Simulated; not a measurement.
The parent structure is Cu$_{3}$Au in the Cu3Au type structure (space group Pm-3m, No. 221; a = 3.7346 Å; relaxed with 0.1 eV smearing).

Level of theory: r2SCAN/PAW, no spin-orbit coupling.

For the base:

* **Pressure**: 0.0 GPa
* **Band gap**: zero

One thing is altered: an isotropic linear strain of +0.71 %, atoms relaxed at fixed cell.

What happens to the energy relative to the base?

The energy goes up by 2.9 meV/atom.

What does the calculation give for the pressure after the change?

The pressure goes from zero to -3.2 GPa.

Predict the new band gap.

The band gap is still zero.

Whether these cells are dynamically stable was not tested. All final runs are without spin polarisation.
